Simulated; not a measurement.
Input and output of a self-consistent single point for WBr₆ (R-3, 7 atoms in the cell) (unnamed code).

Method of the run: LDA (PW92) with spin-orbit coupling, PAW files made with PBE (plane waves; the unnamed code).

```yaml
crystal:
  lattice:
    - [3.28023, 1.89385, 5.96551]
    - [-3.28023, 1.89385, 5.96551]
    - [0.00000, -3.78769, 5.96551]
  atoms:
    - { symbol: W, position: [0.00000, 0.00000, 0.00000] }
    - { symbol: Br, position: [0.22963, 0.61674, 0.91560] }
    - { symbol: Br, position: [0.77037, 0.38326, 0.08440] }
    - { symbol: Br, position: [0.91560, 0.22963, 0.61674] }
    - { symbol: Br, position: [0.08440, 0.77037, 0.38326] }
    - { symbol: Br, position: [0.61674, 0.91560, 0.22963] }
    - { symbol: Br, position: [0.38326, 0.08440, 0.77037] }
```

Reference input (self-consistent single point, DFT, LDA (PW92), plane waves, PAW files made with PBE): basis.ecutwfc = 420 eV; kpoints.mp_grid.grid = 3 3 3; hamiltonian.xc = lda; hamiltonian.pseudopotentials = {kind: paw} (the program's default PAW files); scf.occupations.method = fermi_dirac; scf.occupations.width = 0.01 eV. This run's input differs from it in these lines:

Unnamed-code input:
```diff
@@ -23,3 +23,6 @@
     paw: { folder: ./paw }
-    kind: paw
+    kind: paw_fr
+magnetization:
+  noncollinear: true
+  spin_orbit: true
 scf:
```

The program printed (abridged):

```
SCF iter   1: F=—  HF=-26322.982528 eV  |F-HF|=—  |Δ(HF+E_count)|=         —  Δρ=2.17e-2  dr2=1.99e0  dr2_m=0.00e0 (ungated)  ethr=3.10e-3  |M|=0.00e0 ∫|m|=0.00e0 μB  |m|>n=0.0e0 m-floor=0.0e0 τ_xc=0.0e0  β_m=0.30  ⟨swp⟩=8.3  Hψ=1022  notcnv=0  defer=8
all-band conjugate gradients solve this SCF's bands
preconditioner: auto → Resta (q_TF=auto, 2.168 Å⁻¹)
   [... lines left out ...]
SCF iter   8: F=—  HF=-26322.460521 eV  |F-HF|=—  |Δ(HF+E_count)|=   4.04e-7  Δρ=4.23e-6  dr2=1.04e-7  dr2_m=0.00e0 (ungated)  ethr=2.37e-9  |M|=0.00e0 ∫|m|=0.00e0 μB  |m|>n=0.0e0 m-floor=0.0e0 τ_xc=0.0e0  β_m=0.97  ⟨swp⟩=2.2  Hψ=296  notcnv=0  defer=48
SCF iter   9: F=-26322.460521 eV  HF=-26322.460521 eV  |F-HF|=3.59e-9  |Δ(HF+E_count)|=   3.22e-8  Δρ=1.24e-6  dr2=8.91e-9  dr2_m=0.00e0 (ungated)  ethr=1.79e-10  |M|=0.00e0 ∫|m|=0.00e0 μB  |m|>n=0.0e0 m-floor=0.0e0 τ_xc=0.0e0  ⟨swp⟩=13.3  Hψ=874  notcnv=0
SCF 1 converged in 9 iterations: F = -26322.460521 eV  dr2 = 8.91e-9
Magnetization: |M| = 0.0000 μB,  M = (+0.0000, +0.0000, +0.0000) μB
Absolute magnetization: 0.0000 μB (∫|m|)
  site 0: m = (+0.0000, +0.0000, +0.0000) μB, |m| = 0.0000 μB  (R = 1.02 Å)
  site 1: m = (+0.0000, +0.0000, +0.0000) μB, |m| = 0.0000 μB  (R = 1.02 Å)
  site 2: m = (+0.0000, +0.0000, +0.0000) μB, |m| = 0.0000 μB  (R = 1.02 Å)
  site 3: m = (+0.0000, +0.0000, +0.0000) μB, |m| = 0.0000 μB  (R = 1.02 Å)
  site 4: m = (+0.0000, +0.0000, +0.0000) μB, |m| = 0.0000 μB  (R = 1.02 Å)
  site 5: m = (+0.0000, +0.0000, +0.0000) μB, |m| = 0.0000 μB  (R = 1.02 Å)
  site 6: m = (+0.0000, +0.0000, +0.0000) μB, |m| = 0.0000 μB  (R = 1.02 Å)
Free energy (F): -26322.460521 eV
Internal energy: -26322.460521 eV  (E = F + TS)
E sigma→0 (E₀):  -26322.460521 eV
   [... lines left out ...]
Fermi energy:    2.912397 eV
   [... lines left out ...]
  atom   7  Br    -0.08875555    -0.16667327    -0.13677216
--- Stress (GPa, compression-positive) ---
       -2.348650      -0.000000       0.000000
        0.000000      -2.348650      -0.000000
       -0.000000      -0.000000      -2.497998
  P = ⅓ Tr σ = -2.3984 GPa (-23.984 kbar)
  The stress holds the Pulay correction. Without it, at fixed plane waves, as pw.x and ABINIT print it: P = -2.4230 GPa
```

The run converged in 9 iterations. Against the reference run the pressure moves little (-2.46 to -2.40 GPa), the largest force goes from 0.248 to 0.233 eV/Å and the gap on the mesh goes from 0.862 to 0.645 eV.

The starting cell comes from a database of computed structures (which also holds hypothetical and non-ambient phases and stackings), without a prior relaxation at this level. The unnamed code's pressure includes its estimate of the finite-basis (Pulay) stress.
